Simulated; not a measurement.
A computed series for Mg2OsH6: response to strain

Consider Mg₂OsH₆ (space group Fm-3m, No. 225; a = 6.6798 Å; a cell from a computed database, its experimental status unchecked). Axes: x, y, z lie along the cube axes.

Strains are applied to the cell and any free atomic positions relax; under biaxial strain the out-of-plane vector relaxes too.

Levels (PAW, earlier PAW set): PBE (420 eV, no spin-orbit coupling); r2SCAN (500 eV, scalar-relativistic without spin-orbit coupling).

The base cell above is that of PBE; each level relaxes its own structures.

Notes on the quantities. energy relative to the base: free energy F.

```csv
case,"energy relative to the base, PBE","energy relative to the base, r2SCAN"
"biaxial strain −4.09 %, plane normal [001], relaxed out of plane",+16 meV/atom,+17 meV/atom
"biaxial strain −2.58 %, plane normal [001], relaxed out of plane",+6.2 meV/atom,+6.6 meV/atom
isotropic strain +2.90 %,+14 meV/atom,[?]
uniaxial strain ε_zz = −5.11 %,+11 meV/atom,[?]
uniaxial strain ε_zz = +0.40 %,+0.1 meV/atom,[?]
uniaxial strain ε_zz = +0.82 %,+0.3 meV/atom,+0.3 meV/atom
"strain tensor (xx, yy, zz, yz, xz, xy) = (+0.33, +1.44, +0.57, −2.76, +1.58, +0.52) %",+6.6 meV/atom,+6.4 meV/atom
tensor shear ε_xy = −0.62 %,+0.2 meV/atom,[?]
```

**Question.** What belongs in the blanks?

**Answer.** 
- isotropic strain +2.90 %, energy relative to the base, r2SCAN: +15 meV/atom
- uniaxial strain ε_zz = −5.11 %, energy relative to the base, r2SCAN: +12 meV/atom
- uniaxial strain ε_zz = +0.40 %, energy relative to the base, r2SCAN: +0.1 meV/atom
- tensor shear ε_xy = −0.62 %, energy relative to the base, r2SCAN: +0.2 meV/atom

The two levels differ by at most about 1.1 meV/atom. Near ties aside, they put the cases in the same order.

Whether these cells are dynamically stable was not tested.
